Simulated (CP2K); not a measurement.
A self-consistent single point of CaGa2 (P1, 3 atoms in the cell) with CP2K.

Method of the run: PBEsol, GPW, TZVP-MOLOPT-SR-GTH basis, GTH-PBE potentials (GTH_POTENTIALS) run with CP2K.

The change in words: atoms moved at random. Reference geometry:
```xyz
3
Lattice="4.2389 0.0000 0.0000 -2.1194 3.6710 0.0000 0.0000 0.0000 4.4164" Properties=species:S:1:pos:R:3 pbc="T T T"
Ca     0.0000     0.0000     0.0000
Ga     0.0000     2.4473     2.2082
Ga     2.1194     1.2237     2.2082
```

Reference input (self-consistent single point, DFT PBEsol, GPW, TZVP-MOLOPT-SR-GTH basis, GTH-PBE potentials (GTH_POTENTIALS)): CUTOFF = 600 Ry; REL_CUTOFF = 50 Ry; SMEAR/METHOD = FERMI_DIRAC; ELECTRONIC_TEMPERATURE = 1160.45 K; KPOINTS/SCHEME = MONKHORST-PACK 7 7 6; GAMMA_CENTERED = T; XC_FUNCTIONAL = PBE:PBESOL; Ca/BASIS_SET = TZVP-MOLOPT-SR-GTH; Ca/POTENTIAL = GTH-PBE-q10; Ga/BASIS_SET = TZVP-MOLOPT-SR-GTH; Ga/POTENTIAL = GTH-PBE-q13; METHOD = GPW. This run's input differs from it in these lines:

```diff
@@ -73,5 +73,5 @@
       SCALED
-      Ca       0.00000000     0.00000000     0.00000000
-      Ga       0.33333300     0.66666700     0.50000000
-      Ga       0.66666700     0.33333300     0.50000000
+      Ca      -0.00005400    -0.01461100    -0.00490200
+      Ga       0.32137800     0.68239700     0.50510500
+      Ga       0.67867600     0.33221400     0.49979700
     &END COORD
```

Log, with long lists cut:

```
 SCF WAVEFUNCTION OPTIMIZATION

  Step     Update method      Time    Convergence         Total energy    Change
     1 NoMix/Diag. 0.20E+00      -     1.02395544      -185.8788995874 -1.86E+02
     2 Broy./Diag. 0.20E+00      -     0.00790850      -185.8662774884  1.26E-02
     3 Broy./Diag. 0.20E+00      -     0.01545056      -185.6453365284  2.21E-01
     4 Broy./Diag. 0.20E+00      -     0.00694744      -185.5132455694  1.32E-01
     5 Broy./Diag. 0.20E+00      -     0.00129481      -185.5454556673 -3.22E-02
     6 Broy./Diag. 0.20E+00      -     0.00084340      -185.5537044327 -8.25E-03
     7 Broy./Diag. 0.20E+00      -     0.00010177      -185.5518531199  1.85E-03
     8 Broy./Diag. 0.20E+00      -     0.00015667      -185.5499142150  1.94E-03
     9 Broy./Diag. 0.20E+00      -     0.00001186      -185.5491507118  7.64E-04
    10 Broy./Diag. 0.20E+00      -     0.00002634      -185.5494204839 -2.70E-04
    11 Broy./Diag. 0.20E+00      -     0.00000076      -185.5495341979 -1.14E-04
  *** SCF run converged in    11 steps ***

  Overlap energy of the core charge distribution:               0.00000000718383
  Self energy of the core charge distribution:               -266.91983384904580
  Core Hamiltonian energy:                                     75.17620034821718
  Hartree energy:                                              31.30037938272250
  Exchange-correlation energy:                                -25.10456479927002
  Electronic entropic energy:                                  -0.00171528597692
  Fermi energy:                                                 0.19912491610417

  Total energy:                                              -185.54953419788276
  Total energy (extrapolated to T->0):                       -185.54867655489431

   [... lines left out ...]

 STRESS| Analytical stress tensor [bar]
 STRESS|                        x                   y                   z
 STRESS|      x       -5.92304616152E+03   1.91727689582E+04  -2.79515816294E+02
 STRESS|      y        1.91727689582E+04   9.21100492046E+03   6.10926337843E+02
 STRESS|      z       -2.79515816294E+02   6.10926337843E+02  -1.04842520364E+04
 STRESS| 1/3 Trace                                            -2.39876442583E+03
```

The run converged in 11 iterations. Against the reference run the free energy goes up by 28.3 meV/atom, the pressure goes from -0.76 to -0.24 GPa and the largest force goes from 0.001 to 1.012 eV/Å.

The starting cell comes from a database of computed structures (which also holds hypothetical and non-ambient phases and stackings), without a prior relaxation at this level. For this run, on top of that: atoms moved at random. Values carry the incompleteness of an atom-centred basis. The potentials were made for another functional than the one used. Forces in this geometry exceed 1 eV/Å.

Cost on one core of a shared machine: roughly 50 s.
